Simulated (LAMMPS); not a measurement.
Consider a symmetric tilt boundary about [11-2] in Au (fcc), boundary plane (5-12) of one grain on (-152) of the other (0 K).

All values are model results, not measurements: classical force field (static), pair style eam, the elements' _u3.eam files (universal-3 set of Foiles, Baskes and Daw); code LAMMPS.

```
Quantity                                                                                                                           Result
-------------------------------------------------------------------------------------------------  --------------------------------------
boundary energy (lowest found)                                                                                                 0.492 J/m²
excess volume                                                                                                                      0.20 Å
Σ                                                                                                                                       5
rotation about the axis                                                                                                           101.5 °
disorientation (full cubic symmetry)                                                                                              36.87 °
largest excess energy of an atom                                                                                                  0.17 eV
lattice constant at 0 K                                                                                                           4.080 Å
strongest segregation energy of Cu (against a site inside a grain; negative favours the boundary)                                -0.15 eV
share of sites within 7 Å that bind Cu by over 0.05 eV                                                                               33 %
cost                                                                                               about 40 core-seconds (a rough figure)
```

Potential: the _u3.eam files of the LAMMPS distribution; the Cu file's header cites Foiles et al, Phys Rev B, 33, 7983 (1986).
